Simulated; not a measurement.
Defect: interstitial C in rock-salt ZrN, neutral cell. The step: the atom that moves is a host N, not the extra one (a rearrangement that moves the defect's centre by under 1 Å); the atom moves 0.51 Å along (0.06, -0.06, -0.06) of the unit cell; at the start the C atom holds a host N site and a host atom stands off its site; at the end the C atom holds a host N site and a host atom stands off its site; the moving atom starts with neighbours C at 2.21; 3 N at 2.32; 3 Zr at 2.01, Zr at 2.03 Å and ends with C at 1.42; 3 Zr at 2.05 Å. DFT values are from the program (plane-wave PAW, 420 eV unless said) in a cell of 64 host sites, spin-restricted, static, with no finite-size correction. Sites that were not tried may lie lower. The start lies 0.34 eV above the lowest site run (PBE). For the PBE band: the saddle point's order was not checked, and it lies on a symmetry element of the cell, where a band can be held.

```csv
Level,Forward barrier (eV),Cost of the band or of the saddle's single point
"PBE, a 2×2×2 k-point mesh shifted by half a step, band relaxed",0.12,about 80 core-minutes (a rough figure)
"PBE, a 3×3×3 k-point mesh shifted by half a step, same geometries",0.06,around 8 core-minutes (rough)
"r2SCAN at 500 eV, a 2×2×2 k-point mesh shifted by half a step, same geometries",[?],very roughly 6 core-minutes
```

### Question
Some entries are withheld; supply them.

### Answer

- r2SCAN at 500 eV, a 2×2×2 k-point mesh shifted by half a step, same geometries, Forward barrier (eV): 0.22

The program is a first-principles code.
